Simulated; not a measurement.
A self-consistent single point of K2S (Fm-3m, 3 atoms in the cell) with the unnamed code.

Level of theory: PBE, PAW files (plane waves; the unnamed code).

```yaml
crystal:
  lattice:
    - [0.00000, 3.66839, 3.66839]
    - [3.66839, 0.00000, 3.66839]
    - [3.66839, 3.66839, 0.00000]
  atoms:
    - { symbol: K, position: [0.75000, 0.75000, 0.75000] }
    - { symbol: K, position: [0.25000, 0.25000, 0.25000] }
    - { symbol: S, position: [0.00000, 0.00000, 0.00000] }
```

Reference input (self-consistent single point, DFT, HSE06, plane waves, PAW files made with PBE): basis.ecutwfc = 30.9 Ry; kpoints.mp_grid.grid = 6 6 6; hamiltonian.xc = hse06; hamiltonian.pseudopotentials = {kind: paw} (the program's default PAW files); scf.occupations.method = gaussian; scf.occupations.width = 0.0007 Ry. This run's input differs from it in these lines:

Unnamed-code input:
```diff
@@ -15,3 +15,3 @@
 hamiltonian:
-  xc: hse06
+  xc: pbe
   pseudopotentials: { paw: { folder: ./paw }, kind: paw }
```

Output (repeated stretches shortened):

```
SCF iter   1: F=—  HF=-3980.974463 eV  |F-HF|=—  |Δ(HF+E_count)|=         —  Δρ=2.10e-2  dr2=6.39e-1  ethr=3.10e-3  ⟨swp⟩=6.4  Hψ=1516  notcnv=0
all-band conjugate gradients solve this SCF's bands
preconditioner: auto → none
SCF iter   2: F=—  HF=-3980.824232 eV  |F-HF|=—  |Δ(HF+E_count)|=   1.50e-1  Δρ=7.73e-3  dr2=8.78e-2  ethr=2.66e-3  ⟨swp⟩=3.0  Hψ=576  notcnv=0
SCF iter   3: F=—  HF=-3980.840951 eV  |F-HF|=—  |Δ(HF+E_count)|=   1.67e-2  Δρ=1.70e-3  dr2=4.70e-3  ethr=3.66e-4  ⟨swp⟩=2.9  Hψ=380  notcnv=0
SCF iter   4: F=—  HF=-3980.845017 eV  |F-HF|=—  |Δ(HF+E_count)|=   4.07e-3  Δρ=3.81e-4  dr2=2.28e-4  ethr=1.96e-5  ⟨swp⟩=3.1  Hψ=428  notcnv=0
SCF iter   5: F=—  HF=-3980.845023 eV  |F-HF|=—  |Δ(HF+E_count)|=   5.78e-6  Δρ=1.50e-4  dr2=2.34e-5  ethr=9.49e-7  ⟨swp⟩=2.0  Hψ=377  notcnv=0
SCF iter   6: F=—  HF=-3980.845059 eV  |F-HF|=—  |Δ(HF+E_count)|=   3.67e-5  Δρ=1.78e-5  dr2=3.91e-7  ethr=9.74e-8  ⟨swp⟩=2.5  Hψ=483  notcnv=0
SCF iter   7: F=-3980.845060 eV  HF=-3980.845060 eV  |F-HF|=1.17e-8  |Δ(HF+E_count)|=   4.69e-7  Δρ=3.09e-6  dr2=1.28e-8  ethr=4.17e-10  ⟨swp⟩=7.3  Hψ=1339  notcnv=0
SCF 1 converged in 7 iterations: F = -3980.845060 eV  dr2 = 1.28e-8
Free energy (F): -3980.845060 eV
Internal energy: -3980.845060 eV  (E = F + TS)
E sigma→0 (E₀):  -3980.845060 eV
Fermi energy:    4.017125 eV
--- Forces (eV/Å), atoms counted from 1 ---
  atom   1  K      0.00000000    -0.00000000     0.00000000
   [... zero for the other atoms too ...]
--- Stress (GPa, compression-positive) ---
        1.046647       0.000000      -0.000000
       -0.000000       1.046647       0.000000
        0.000000      -0.000000       1.046647
  P = ⅓ Tr σ = 1.0466 GPa (10.466 kbar)
  The stress holds the Pulay correction. Without it, at fixed plane waves, as pw.x and ABINIT print it: P = 1.0439 GPa
```

The run converged in 7 iterations. Against the reference run the pressure goes from 0.74 to 1.05 GPa and the gap on the mesh goes from 3.389 to 2.452 eV.

The starting cell comes from a database of computed structures (which also holds hypothetical and non-ambient phases and stackings), without a prior relaxation at this level. Its lattice was rescaled by a random factor within 2.5 % of one. The unnamed code's pressure includes its estimate of the finite-basis (Pulay) stress.
